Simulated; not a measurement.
A structure of TaS2 on TaS2 (TaS2 trigonal-prismatic (1H); facing atoms over hollows or bridges) off equilibrium:

```xyz
6
Lattice="3.3128 0.0000 0.0000 -1.6564 2.8690 0.0000 0.0000 0.0000 27.3800" Properties=species:S:1:pos:R:3 pbc="T T T"
S      1.6564     0.9563     9.0000
Ta     0.0000     1.9127    10.5700
S      1.6564     0.9563    12.1400
S      0.0000     0.0000    15.2400
Ta     0.0000     1.9127    16.8100
S      0.0000     0.0000    18.3800
```

The numbers are results of PBE (plane waves to 420 eV, PAW), not measurements. Spin–orbit coupling is left out; the runs are not spin-polarised. Its k-point mesh 15×15×1, Fermi–Dirac width 0.05 eV. A dipole correction is on.

**Question.** What forces act on the atoms (eV/Å, in the order given)?

**Answer.** 
| atom | Fx | Fy | Fz |
|---|---|---|---|
| S1 | 0.000 | 0.000 | -0.067 |
| Ta2 | 0.000 | 0.000 | 0.057 |
| S3 | 0.000 | 0.000 | -0.068 |
| S4 | 0.000 | 0.000 | 0.068 |
| Ta5 | 0.000 | 0.000 | -0.057 |
| S6 | 0.000 | 0.000 | 0.067 |
